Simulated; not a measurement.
Results of HSE06 (PAW) for AlSi₂N (model structure, started from the BC2N type, R3m, No. 160, 4 atoms in the cell).

The run printed, among other lines:

```
WARN output.stress: scf.exx.energy_threshold = 1e-6 eV is looser than the 4e-8 eV advised for a stress under a hybrid functional (1e-8 eV for each atom of the …
Crystal: 4 atoms, lattice volume = 52.035 Å³
Basis set: ecut = 460 eV, 1155 PW (Γ), FFT grids on a1−a3, a2−a3, a3, exchange–correlation on 40×40×120 points (8 copies of the dense FFT grid, shifted against one another)
Bands: 12, of which v1, the nominal top of the filled ones, is band 8 counted from 1 (7 counted from 0)
Symmetry: 6 space group operations
Space group: R3m (ITA 160), of the structure as read, at distance tolerance 3.7e-5 Å
k-points: 116 of 1000 (time reversal used)
SCF iter   1: F=—  HF=-2193.773990 eV  |F-HF|=—  |Δ(HF+E_count)|=         —  Δρ=5.90e-3  dr2=1.18e-1
SCF iter   2: F=—  HF=-2193.769431 eV  |F-HF|=—  |Δ(HF+E_count)|=   4.56e-3  Δρ=4.52e-3  dr2=8.13e-2
  ...
SCF 1 converged in 10 iterations: F = -2193.758070 eV  dr2 = 3.98e-11
Crystal: 4 atoms, lattice volume = 52.035 Å³
Initial density: handed on by an earlier stage of this run
Crystal: 4 atoms, lattice volume = 52.035 Å³
SCF iter   6: F=—  HF=-2194.906112 eV  |F-HF|=—  |Δ(HF+E_count)|=   4.18e-9  Δρ=8.19e-7  dr2=7.13e-10
SCF iter   7: F=-2194.906112 eV  HF=-2194.906112 eV  |F-HF|=9.09e-13  |Δ(HF+E_count)|=  1.65e-10  Δρ=6.71e-8  dr2=3.76e-11
SCF 3 converged in 7 iterations: F = -2194.906112 eV  dr2 = 3.76e-11
Free energy (F): -2194.906112 eV
Internal energy: -2194.900878 eV  (E = F + TS)
E sigma→0 (E₀):  -2194.903495 eV
Fermi energy:    10.103880 eV
--- Forces (eV/Å), atoms counted from 1 ---
  atom   1  Al    -0.00000000     0.00000000     0.04365564
  atom   2  N      0.00000000    -0.00000001    -0.40415030
  atom   3  Si    -0.00000000     0.00000001     0.23169207
  atom   4  Si     0.00000000     0.00000000     0.12882211
--- Stress (GPa, compression-positive) ---
        0.250711      -0.000000      -0.000000
       -0.000000       0.250711      -0.000000
       -0.000000      -0.000000      -1.886324
  P = ⅓ Tr σ = -0.4616 GPa (-4.616 kbar)
```

The hexagonal cell has a = 2.814 Å and c = 22.758 Å. In the primitive rhombohedral cell, each atom has three equal fractional coordinates: -0.0335 for Al, 0.8735 for N, 0.5065 and 0.4035 for the two Si.

Problem. Write an input file that could have produced this run (the log leaves some choices open).

Solution. This is not unique; one that fits is 
Input:
```yaml
crystal:
  lattice:
    - [1.4071689337, 0.812429593, 7.5859736629]
    - [-1.4071689337, 0.812429593, 7.5859736629]
    - [0.0, -1.6248584949, 7.5859737369]
  atoms:
    - { symbol: Al, position: [-0.0335071947, -0.0335071947, -0.0335071947] }
    - { symbol: N, position: [0.8735307366, 0.8735307366, 0.8735307366] }
    - { symbol: Si, position: [0.5064705494, 0.5064705494, 0.5064705494] }
    - { symbol: Si, position: [0.4034729087, 0.4034729087, 0.4034729087] }
basis:
  ecutwfc: 460
  ecutrho_ratio: 4
  xc_grid: 2
kpoints:
  mp_grid: { grid: [10, 10, 10] }
hamiltonian:
  xc: hse06
  dispersion: none
  pseudopotentials: { kind: paw }
scf:
  occupations: { method: fermi_dirac, width: 0.05 }
  convergence: { dr2_threshold: 0.0000000004 }
output:
  forces: true
  stress: true
  eigenvalues: true
```

The PAW data were made under PBE.

Note: the run warned that the count of filled bands differs between k points. Note: the run found no gap, so this model structure is a metal under HSE06. Note: the relaxation could raise the start's symmetry but not lower it, so the cell can be a saddle point. Note: cell and atoms aren't relaxed at this level (largest force component 0.40 eV/Å, pressure -0.5 GPa).

Computing time: about 6 core-minutes (a rough figure).

A model structure was made by putting elements into a prototype or built by hand; it is no filed structure, need not be a known phase, and can be a saddle point held by its symmetry.

The program is a first-principles code.
